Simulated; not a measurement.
The reference is SnS in the GeS type structure (space group Pnma, No. 62; a = 11.184 Å, b = 3.957 Å, c = 4.441 Å; layered, stacked along the Cartesian x axis).

The values are results of r2SCAN+rVV10, spin-orbit coupling left out, not measurements.

For the base:

The band gap comes out as 1.02 eV and the density is 5.10 g/cm³.

One thing is altered: the layers are restacked (one layer a cell, next layer not shifted, start Pmn2_1; a/√3 is a third of the long diagonal of a hexagonal layer's cell, and shifts in brackets are in units of the in-plane vectors) and relaxed.

Starting cell:

```xyz
4
Lattice="-3.9570 0.0000 0.0000 0.0000 -4.4415 0.0000 0.0000 0.0000 5.5918" Properties=species:S:1:pos:R:3 pbc="T T T"
Sn    -2.9678    -3.8717     0.0000
S     -0.9893    -2.1541     0.3501
S     -2.9678    -4.3748     2.5874
Sn    -0.9893    -1.6510     2.9375
```

### Question
What does the calculation give for the band gap and density after the change?

### Answer
The band gap falls by 0.10 eV (1.02 eV → 0.92 eV); the density drops by 0.390 g/cm³, from 5.10 g/cm³ to 4.70 g/cm³.

Stability against distortions was not tested.
